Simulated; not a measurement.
```
CELL_PARAMETERS angstrom
      7.44064    -1.84750     0.00617
      7.44064     1.84750     0.00617
     -0.56293     0.00000     2.88163
ATOMIC_POSITIONS crystal
  Al 0.84156 0.54427 0.69609
  Al 0.45573 0.15844 0.30391
  O  0.73951 0.48094 0.11182
  O  0.51906 0.26049 0.88818
  O  0.89611 0.03535 0.08862
  O  0.96465 0.10389 0.91138
  O  0.92991 0.63543 0.28343
  O  0.36457 0.07009 0.71657
```

Method: PBEsol, rigid bands (plane waves, PAW, scalar-relativistic). Geometry: cell and atoms relaxed with PBEsol.

**Question.** What conductivity effective mass do dilute holes have at 300 K?

**Answer.** 1.28 (x), 1.61 (y), 10.8 (z) mₑ.

**Question.** Predict the electron conductivity mass (n e² τ/σ) at 300 K, by direction if it differs.

**Answer.** 1.57 (x), 8.4 (y), 2.3 (z) mₑ.

**Question.** And the band gap?

**Answer.** 2.46 eV at this level; semilocal functionals usually fall short of the measured gap.

Rigid bands, one relaxation time for all states, no polarons. Spin-orbit coupling is left out; where it splits the top of the valence band it changes the hole mass and lowers the gap by about a third of the splitting.

Computed structure with no diffraction record at hand here (it may be known, metastable or hypothetical): AlO3 (C2).
